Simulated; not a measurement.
**Cubic perovskite CsCdF₃**

All values below come from r²SCAN+SOC (plane waves, PAW).

Settings: plane-wave cutoff 560 eV, 8×8×8 k mesh, Fermi–Dirac smearing 0.01 eV, PAW data made under PBE.

Cell: relaxed at this level.

```
Property                                                  Value
-------------------------------------------  ------------------
volume per atom                                   17.94 Å³/atom
bulk modulus B0                                        65.2 GPa
band gap                                     4.14 eV (indirect)
smallest direct gap on the k points sampled             5.29 eV
equilibrium lattice constant a                          4.476 Å
pressure derivative B′ of the bulk modulus                  5.0
```

Note: the relaxation could not lower the start's symmetry, so the cell can be a saddle point above a distorted one.

It cost very roughly 21 core-minutes of CPU time.
